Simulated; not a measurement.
```xyz
20
Lattice="4.0076 4.0033 -0.0063 -4.0853 4.0809 -0.0121 0.0059 -0.0184 8.0835" Properties=species:S:1:pos:R:3 pbc="T T T"
La     0.1278    -0.2319    -0.0350
La    -0.1120     0.1975     4.0599
La     0.1910     3.8802    -0.0485
La    -0.2536     4.1699     4.0531
Sc     2.0112     1.9846     2.0091
Ga     2.0143     1.9754     6.0511
Sc    -2.0350     2.0234     2.0061
Sc    -2.0320     2.0137     6.0472
O      1.5137     1.7282    -0.0608
O      2.5081     2.2415     4.0791
O     -1.7828     2.5334    -0.0233
O     -2.2869     1.5131     4.0352
O     -2.4488     4.0506     2.4259
O     -2.3675     4.0836     5.6421
O      2.3852     3.9997     1.5783
O      2.3113     3.9484     6.4473
O     -0.0132     2.3983     2.4179
O      0.0235     2.3216     5.6560
O     -0.0497     5.6520     1.5888
O     -0.0802     5.7111     6.4338
```

Method: PBE (plane waves to 420 eV, PAW). Scalar-relativistic, without spin–orbit coupling; PBE gaps are too small against experiment. Its k-point mesh 4×4×3, Fermi–Dirac width 0.01 eV.

Task: Give the composition and order of this alloy cell, and its volume, bond lengths and gap.

Result: A 20-atom cell of La(Ga,Sc)O3 started in the perovskite structure, site fractions Ga 0.250, Sc 0.750, short-range order -0.33 among the nearest mixed sites of the first mixed sublattice (0 is random, a negative value favours unlike neighbours), space group P-1 at the end.
```
Property                                                                                                                                                                                                                             Result
---------------------------------------------------------  --------------------------------------------------------------------------------------------------------------------------------------------------------------------------------
volume per atom                                                                                                                                                                                                                    13.22 Å³
La–O bonds (within 1.22 times the sum of covalent radii)                                                                                                                                       2.659 Å on average, from 2.390 to 3.324 (34)
La–Sc pairs (within 1.22 times the sum of covalent radii)                                                                                                                                      3.514 Å on average, from 3.307 to 3.754 (24)
O–Sc bonds (within 1.22 times the sum of covalent radii)                                                                                                                                       2.111 Å on average, from 2.089 to 2.144 (18)
Ga–La pairs (within 1.22 times the sum of covalent radii)                                                                                                                                       3.492 Å on average, from 3.286 to 3.735 (8)
check of the structure type                                not passed: over a tenth of the atoms count other neighbours than the ideal type within 1.2 times their shortest bond (scaled by covalent radii), so no mixing enthalpy is given
PBE gap over the mesh and listed points off it                                                                                                                                                                                      4.09 eV
```
